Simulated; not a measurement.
A structure of Pd 12R (hcch) (a stacking that need not occur in nature) off equilibrium:

```
CELL_PARAMETERS angstrom
      2.79001     0.00000     0.00000
     -1.39501     2.41622     0.00000
      0.00000     0.00000    27.33640
ATOMIC_POSITIONS crystal
  Pd 0.00000 0.00000 0.00000
  Pd 0.66667 0.33333 0.08333
  Pd 0.33333 0.66667 0.16667
  Pd 0.00000 0.00000 0.25000
  Pd 0.33333 0.66667 0.33333
  Pd 0.00000 0.00000 0.41667
  Pd 0.66667 0.33333 0.50000
  Pd 0.33333 0.66667 0.58333
  Pd 0.66667 0.33333 0.66667
  Pd 0.33333 0.66667 0.75000
  Pd 0.00000 0.00000 0.83333
  Pd 0.66667 0.33333 0.91667
```

Calculation: PBE (plane waves to 420 eV, PAW). Scalar-relativistic, without spin–orbit coupling. Its k-point mesh 27×27×4, Fermi–Dirac width 0.1 eV.

**Question.** What forces act on the atoms (eV/Å, in the order given), and what is the pressure?

**Answer.** 
| atom | Fx | Fy | Fz |
|---|---|---|---|
| Pd1 | 0.000 | 0.000 | 0.060 |
| Pd2 | 0.000 | 0.000 | 0.070 |
| Pd3 | 0.000 | 0.000 | -0.070 |
| Pd4 | 0.000 | 0.000 | -0.060 |
| Pd5 | 0.000 | 0.000 | 0.060 |
| Pd6 | 0.000 | 0.000 | 0.070 |
| Pd7 | 0.000 | 0.000 | -0.070 |
| Pd8 | 0.000 | 0.000 | -0.060 |
| Pd9 | 0.000 | 0.000 | 0.060 |
| Pd10 | 0.000 | 0.000 | 0.070 |
| Pd11 | 0.000 | 0.000 | -0.070 |
| Pd12 | 0.000 | 0.000 | -0.060 |

Pressure: 0.36 GPa.
